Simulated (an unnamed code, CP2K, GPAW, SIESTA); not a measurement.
**Code comparison for CaC₂ (C2/c, 6 atoms in the cell)**

Band-structure calculation.

```
CaC2
1.0
    3.34466    -2.11084     0.00000
    3.34466     2.11084     0.00000
   -2.22920     0.00000     7.14948
Ca C
2 4
Direct
  0.17452   0.82548   0.75000
  0.82548   0.17452   0.25000
  0.42071   0.13967   0.56012
  0.57929   0.86033   0.43988
  0.86033   0.57929   0.93988
  0.13967   0.42071   0.06012
```

Shared settings, as the unnamed code writes them: kpoints.mp_grid.grid = 5 5 3; scf.occupations.method = fixed. Potentials and cutoffs stand in the table.

```tsv
code	model	gap along the path (eV)	smallest direct gap (eV)	cutoff
SIESTA	GGA PBEsol, numerical atomic orbitals DZP, PseudoDojo PBEsol standard norm-conserving potentials (rewritten from UPF to PSML)	2.75	3.63	grid 300 Ry
unnamed code	PBEsol, PAW files made with PBE	2.25	2.64	default
GPAW	PBEsol, GPAW PAW datasets PBEsol (made by gpaw-setup)	1.95	2.65	950 eV
CP2K	PBEsol, GPW, DZVP-MOLOPT-SR-GTH basis, GTH-PBE potentials (GTH_POTENTIALS)	1.85	2.61	grid 500 Ry
```

The paths differ: the unnamed code's runs only through Γ, Y, F, L and I, while those of GPAW and CP2K have further segments, so a band edge can be missed on one path and met on another. The gaps in the table therefore don't measure the programs' disagreement alone. On the shared 5 × 5 × 3 mesh the gaps are 3.01 eV (SIESTA), 2.22 eV (unnamed code), 2.22 eV (GPAW) and 2.14 eV (CP2K).

SIESTA and CP2K use small atom-centred bases, whose incompleteness enters pressures, forces and empty levels differently from a plane-wave cutoff.

The starting cell comes from a database of computed structures (which also holds hypothetical and non-ambient phases and stackings), without a prior relaxation at this level. Its lattice was rescaled by a random factor within 2.5 % of one.

Left out of this page: Quantum ESPRESSO (not drawn, or without a comparable value).

Keys are those of the unnamed code.
